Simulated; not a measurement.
Start from CoSn (space group P6/mmm, No. 191; a = 5.242 Å, c = 4.188 Å; non-magnetic). Axes: x lies along a and z along c of the hexagonal cell.

Level of theory: DFT with r2SCAN, PAW potentials and a 500 eV plane-wave cutoff, without spin-orbit coupling.

Strains are applied to the cell and any free atomic positions relax; under stress the whole cell relaxes.

One change was made to it. Results:

| quantity | base | after |
|---|---|---|
| volume per atom | 16.61 Å³ | 16.34 Å³ |
| energy relative to the base (free energy F) | 0 meV/atom | +14 meV/atom |

Question: Which change produced these results?
A. strain tensor (xx, yy, zz, yz, xz, xy) = (−1.00, +0.76, −0.94, +1.36, −0.20, +1.76) %
B. uniaxial stress, 8 GPa compression along x
C. uniaxial strain ε_zz = +5.68 %

Answer: B, uniaxial stress, 8 GPa compression along x. For comparison, the energy relative to the base in the other runs: uniaxial strain ε_zz = +5.68 % gives +41 meV/atom; strain tensor (xx, yy, zz, yz, xz, xy) = (−1.00, +0.76, −0.94, +1.36, −0.20, +1.76) % gives +11 meV/atom.

Without a gap, meshes like the base's 10×10×11 leave anisotropic stresses uncertain by several tenths of a GPa, and small strain energies with them. Stability under load was not tested beyond the relaxation. Seeded moments were not kept for the base. All final runs are without spin polarisation.
